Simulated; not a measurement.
## Response to strain in WSi2

The parent structure is WSi2 (space group I4/mmm, No. 139; a = 3.229 Å, c = 7.867 Å). Axes: x, y, z lie along a, b, c of the conventional cell.

Strains are applied to the cell and any free atomic positions relax.

Levels (PAW): PBE (420 eV, without spin-orbit coupling); r2SCAN (500 eV, without spin-orbit coupling); PBE+SOC (420 eV, with spin-orbit coupling).

Pressures by level, all at the geometries relaxed with PBE:

| case | PBE | r2SCAN | PBE+SOC |
|---|---|---|---|
| base | 0.0 GPa | -4.5 GPa | -0.1 GPa |
| isotropic strain +0.75 % | -4.7 GPa | -9.0 GPa | -4.7 GPa |
| uniaxial strain ε_yy = −4.14 % | 9.9 GPa | 5.2 GPa | 9.7 GPa |
| uniaxial strain ε_zz = −2.53 % | 6.7 GPa | 2.2 GPa | 6.6 GPa |
| tensor shear ε_xz = +4.00 % | 1.5 GPa | -3.0 GPa | 1.4 GPa |
| strain tensor (xx, yy, zz, yz, xz, xy) = (+0.11, +2.66, +0.73, +0.29, −0.86, +0.74) % | -6.7 GPa | -11.1 GPa | -6.8 GPa |

Single points use the geometry relaxed with PBE. Their cutoffs differ, which shifts pressures a little. Differences between runs with and without spin-orbit coupling are approximate. Whether these cells are dynamically stable was not tested. The runs without spin-orbit coupling are not spin-polarised.
